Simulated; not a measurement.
Starting structure for HF on the 1x1 (110) surface of bcc Ta, one in a 2x2 cell, started at the site 'bridge Ta-Ta (span 3.3 Å)'.

```yaml
crystal:
  lattice:
    - [5.74873, 0.00000, 0.00000]
    - [-1.91624, 5.41995, 0.00000]
    - [0.00000, 0.00000, 26.50000]
  atoms:
    - { symbol: Ta, position: [0.25000, 0.25000, 0.37115] }
    - { symbol: Ta, position: [0.25000, 0.75000, 0.37115] }
    - { symbol: Ta, position: [0.75000, 0.25000, 0.37115] }
    - { symbol: Ta, position: [0.75000, 0.75000, 0.37115] }
    - { symbol: Ta, position: [0.00000, 0.00000, 0.45545] }
    - { symbol: Ta, position: [0.00000, 0.50000, 0.45545] }
    - { symbol: Ta, position: [0.50000, 0.00000, 0.45545] }
    - { symbol: Ta, position: [0.50000, 0.50000, 0.45545] }
    - { symbol: Ta, position: [0.25000, 0.25000, 0.54455] }
    - { symbol: Ta, position: [0.25000, 0.75000, 0.54455] }
    - { symbol: Ta, position: [0.75000, 0.25000, 0.54455] }
    - { symbol: Ta, position: [0.75000, 0.75000, 0.54455] }
    - { symbol: Ta, position: [0.00000, 0.00000, 0.62885] }
    - { symbol: Ta, position: [0.00000, 0.50000, 0.62885] }
    - { symbol: Ta, position: [0.50000, 0.00000, 0.62885] }
    - { symbol: Ta, position: [0.50000, 0.50000, 0.62885] }
    - { symbol: F, position: [0.25000, 0.25000, 0.74583] }
    - { symbol: H, position: [0.40656, 0.25000, 0.73828] }
```

The numbers are results of PBE with D3(BJ) dispersion (plane waves to 420 eV, PAW), not measurements.

Model: 18-atom slab, 6.8 Å thick at the start under the adsorbate (thin: gaps and levels are the slab's own), 5x5x1 mesh, Fermi-Dirac 0.1 eV, dipole correction, 8 atoms held, the rest relaxed; no symmetry held; no spin, no spin-orbit, no U. Held atoms (counted from 1): 1, 2, 3, 4, 5, 6, 7, 8.

Q: Which atoms move most when this structure relaxes, how far, and what energy is gained?

A: the energy falls by 0.28 eV. At the end it is bonded to Ta. In D3-corrected PBE it is, or lies within 0.03 eV of, the lowest of the starts that converged. Moves over a fifth of the largest (Å, atoms counted from 1):

```tsv
atom	Δx	Δy	Δz
H18	-1.03	-0.16	-0.95
F17	-0.66	-0.91	-0.74
```

Path of the relaxation:

```tsv
step	E − E_final (eV)	largest force component (eV/Å)
1	0.284	1.046
5	0.223	0.435
7	0.190	0.538
10	0.138	0.295
12	0.111	0.788
15	0.023	0.263
17	0.016	0.079
22	0.000	0.010
```
